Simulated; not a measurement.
# Co2P: pressure series

The parent structure is Co₂P (space group Pnma, No. 62; non-magnetic).

```yaml
crystal:
  lattice:
    - [5.41458, 0.00000, 0.00000]
    - [0.00000, 3.46991, 0.00000]
    - [0.00000, 0.00000, 6.52652]
  atoms:
    - { symbol: Co, position: [0.53240, 0.75000, 0.16993] }
    - { symbol: Co, position: [0.46760, 0.25000, 0.83007] }
    - { symbol: Co, position: [0.96760, 0.25000, 0.66993] }
    - { symbol: Co, position: [0.03240, 0.75000, 0.33007] }
    - { symbol: Co, position: [0.85454, 0.25000, 0.06491] }
    - { symbol: Co, position: [0.14546, 0.75000, 0.93509] }
    - { symbol: Co, position: [0.64546, 0.75000, 0.56491] }
    - { symbol: Co, position: [0.35454, 0.25000, 0.43509] }
    - { symbol: P, position: [0.25047, 0.25000, 0.12113] }
    - { symbol: P, position: [0.74953, 0.75000, 0.87887] }
    - { symbol: P, position: [0.24953, 0.75000, 0.62113] }
    - { symbol: P, position: [0.75047, 0.25000, 0.37887] }
```

Cell and atoms are relaxed at each pressure.

Calculations: DFT with PBEsol, PAW potentials and a 420 eV plane-wave cutoff, no spin-orbit coupling.

```tsv
case	shortest interatomic distance	density
base	2.125 Å	8.06 g/cm³
pressure −2 GPa	2.129 Å	8.00 g/cm³
pressure −1 GPa	2.127 Å	8.03 g/cm³
pressure 0.3 GPa	2.124 Å	8.07 g/cm³
pressure 0.7 GPa	2.124 Å	8.08 g/cm³
pressure 1.5 GPa	2.122 Å	8.11 g/cm³
pressure 3 GPa	2.119 Å	8.16 g/cm³
pressure 5 GPa	2.115 Å	8.22 g/cm³
pressure 7.5 GPa	2.111 Å	8.29 g/cm³
pressure 10 GPa	2.107 Å	8.36 g/cm³
```

Load acts through the strain it causes; cell and atoms are relaxed under it. Whether these cells are dynamically stable was not tested. Competing high-pressure phases were not computed. Seeded moments were not kept for the base. The final runs are not spin-polarised.
